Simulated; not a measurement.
The reference is MgSe in the rock salt structure (space group Fm-3m, No. 225; a = 5.4496 Å). Axes: x, y, z lie along the cube axes.

All numbers come from PBEsol (PAW; 420 eV plane waves; no spin-orbit coupling).

Strains are applied to the cell and any free atomic positions relax.

One change was made to it. Results:

| quantity | base | after |
|---|---|---|
| band gap | 1.78 eV | 1.72 eV |
| valence-band top at Γ (three highest levels, from the VBM) | 0.00, 0.00, 0.00 eV | 0.00, -0.06, -0.11 eV |

Task: Name the change that was made.
A) tensor shear ε_xy = +0.57 %
B) tensor shear ε_xy = +2.00 %
C) tensor shear ε_xy = +1.43 %
D) tensor shear ε_xy = +1.71 %
E) tensor shear ε_xy = +1.14 %

Result: A, tensor shear ε_xy = +0.57 %. For comparison, the band gap in the other runs: tensor shear ε_xy = +1.14 % gives 1.65 eV; tensor shear ε_xy = +1.71 % gives 1.57 eV; tensor shear ε_xy = +1.43 % gives 1.61 eV; tensor shear ε_xy = +2.00 % gives 1.53 eV.

No phonon test of stability was made.
